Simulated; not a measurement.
Input and output of a zone-centre phonon calculation for PbO₂ (P4_2/mnm, 6 atoms in the cell).

Method: PBE (plane waves, PAW).

```yaml
crystal:
  lattice:
    - [4.97488, 0.00000, 0.00000]
    - [0.00000, 4.97488, 0.00000]
    - [0.00000, 0.00000, 3.40017]
  atoms:
    - { symbol: Pb, position: [0.00000, 0.00000, 0.00000] }
    - { symbol: Pb, position: [0.50000, 0.50000, 0.50000] }
    - { symbol: O, position: [0.30700, 0.30700, 0.00000] }
    - { symbol: O, position: [0.80700, 0.19300, 0.50000] }
    - { symbol: O, position: [0.19300, 0.80700, 0.50000] }
    - { symbol: O, position: [0.69300, 0.69300, 0.00000] }
```

Reference input (self-consistent single point, DFT, PBE, plane waves, default PAW files): basis.ecutwfc = 420 eV; kpoints.mp_grid.grid = 7 7 10; hamiltonian.xc = pbe; hamiltonian.pseudopotentials = {kind: paw} (the program's default PAW files); scf.occupations.method = fermi_dirac; scf.occupations.width = 0.1 eV. This run's input differs from it in these lines:

Input:
```diff
@@ -16,3 +16,3 @@
 kpoints:
-  mp_grid: { grid: [7, 7, 10] }
+  mp_grid: { grid: [5, 5, 8] }
 hamiltonian:
@@ -22,6 +22,4 @@
   occupations: { method: fermi_dirac, width: 0.1 }
-output:
-  forces: true
-  eigenvalues: true
-  stress: true
+phonons:
+  method: dfpt
```

The program printed (abridged):

```
SCF iter   1: F=—  HF=-26077.365805 eV  |F-HF|=—  |Δ(HF+E_count)|=         —  Δρ=3.43e-3  dr2=7.34e-3  ethr=1.77e-3  ⟨swp⟩=6.2  Hψ=9443  notcnv=0  defer=5
all-band conjugate gradients solve this SCF's bands
preconditioner: auto → Resta (q_TF=auto, 2.518 Å⁻¹)
SCF iter   2: F=—  HF=-26077.365905 eV  |F-HF|=—  |Δ(HF+E_count)|=   9.93e-5  Δρ=1.50e-3  dr2=9.83e-4  ethr=1.41e-5  ⟨swp⟩=2.0  Hψ=4300  notcnv=0  defer=5
   [... lines left out ...]
SCF iter   6: F=—  HF=-26077.366377 eV  |F-HF|=—  |Δ(HF+E_count)|=   4.62e-7  Δρ=5.01e-6  dr2=2.73e-8  ethr=9.74e-10  ⟨swp⟩=2.2  Hψ=3618  notcnv=0  defer=5
SCF iter   7: F=—  HF=-26077.366377 eV  |F-HF|=—  |Δ(HF+E_count)|=   2.22e-8  Δρ=1.58e-6  dr2=2.61e-9  ethr=5.26e-11  ⟨swp⟩=2.3  Hψ=3134  notcnv=0  defer=5
SCF iter   8: F=—  HF=-26077.366377 eV  |F-HF|=—  |Δ(HF+E_count)|=   2.32e-9  Δρ=3.30e-7  dr2=7.32e-11  ethr=5.03e-12  ⟨swp⟩=2.5  Hψ=3460  notcnv=0  defer=5
SCF iter   9: F=-26077.366377 eV  HF=-26077.366377 eV  |F-HF|=3.64e-12  |Δ(HF+E_count)|=  1.16e-10  Δρ=9.76e-8  dr2=5.77e-12  ethr=1.00e-12  ⟨swp⟩=12.3  Hψ=13266  notcnv=0
SCF 1 converged in 9 iterations: F = -26077.366377 eV  dr2 = 5.77e-12
DFPT response loops at Γ: preconditioner auto → Kerker (q_TF=auto, 2.518 Å⁻¹) (partly filled bands, converged f_vac=0.050) …
Free energy (F): -26077.366377 eV
Internal energy: -26077.351227 eV  (E = F + TS)
E sigma→0 (E₀):  -26077.358802 eV
Entropy (-TS):   -0.015150 eV (-2.525 meV/atom)
Fermi energy:    8.245555 eV
--- Phonons (Γ-DFPT): 4 representative perturbations + reference, on 65 of 200 k-points (Σ response iterations 14) ---
  k mesh reduced under 2 symmetry operations, with k and −k counted as one. Each operation leaves every solved displacement unchanged or reverses it
  ASR residual: 4.022e-5 → 0.000e0 eV/Å²; symmetrization residual: 4.385e-6 eV/Å²
  ASR residual per site (eV/Å²): 1.83e-5 1.83e-5 4.02e-5 4.02e-5 4.02e-5 4.02e-5
  Γ frequencies (cm⁻¹): -74.56 0.00 0.00 0.00 84.98 116.54 116.54 180.18 180.18 256.11 383.27 383.27 387.02 473.72 506.39 506.39 522.47 638.89
  non-analytic LO–TO correction: not included (Born effective charges unavailable; polar crystals: no LO–TO splitting at Γ)
```

The run converged in 9 iterations. 

Summary of the result:
| Property | Value |
|---|---|
| Free energy E − TS (on the zero of these files) | -26077.3664 eV |
| Zone-centre frequencies (cm⁻¹; negative means imaginary) | -75, 0, 0, 0, 85, 117, 117, 180, 180, 256, 383, 383, 387, 474, 506, 506, 522, 639 |

The starting cell has typed, rounded lattice constants, without a prior relaxation at this level. Its lattice was rescaled by up to half a per cent. At this level the cell is compressed: the reference input gives a pressure of about 7.4 GPa. The imaginary mode therefore belongs to this compressed cell and doesn't show that rutile-type PbO₂ is unstable at zero pressure.

Cost on one core of a shared machine: roughly 90 s.
